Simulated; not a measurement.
System: CsCl-type AuZn (cubic form, which distorts at low temperature). Method: PBEsol (PAW).

Numerical settings: plane-wave cutoff 520 eV, 20×20×20 k mesh, Fermi–Dirac smearing of a width set by the program, scalar-relativistic PAW data made under PBE.

Computed at the level's own relaxed cell.

```
AuZn
1.0
    3.12855     0.00000     0.00000
    0.00000     3.12855     0.00000
    0.00000     0.00000     3.12855
Zn Au
1 1
Cartesian
  1.56427   1.56427   1.56427
  0.00000   0.00000   0.00000
```

### Question
Give the elastic tensor (Voigt notation, GPa, ions relaxed, in the Cartesian axes of the cell as printed).

### Answer

```
  146.3   140.3   140.3     0.0     0.0     0.0
  140.3   146.3   140.3     0.0     0.0     0.0
  140.3   140.3   146.3     0.0     0.0     0.0
    0.0     0.0     0.0    56.1     0.0     0.0
    0.0     0.0     0.0     0.0    56.1     0.0
    0.0     0.0     0.0     0.0     0.0    56.1
```

Note: symmetry holds this phase in the static calculation, where it need not be a minimum.

Spin–orbit coupling is not included; it can shift volumes and moduli of such heavy elements.
